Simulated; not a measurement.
The parent structure is Cu in the fcc (Cu type) structure (space group Fm-3m, No. 225; a = 3.630 Å; relaxed with 0.1 eV smearing). Axes: x, y, z lie along the cube axes.

Level of theory: PBE, PAW, cutoff 420 eV, no SOC.

It is then changed as follows: tensor shear ε_xy = +1.43 % (engineering shear γ = 0.0286), atoms relaxed at fixed cell.

### Question
Predict the new stress.

### Answer
The stress (xx, yy, zz, yz, xz, xy; compression positive) is (0.2, 0.2, 0.0, 0.0, 0.0, -2.3) GPa.

### Question
Predict the new energy relative to the base.

### Answer
The energy grows by 2.4 meV/atom.

The cells carry an imposed strain or load. No phonon test of stability was made. The final runs are not spin-polarised.
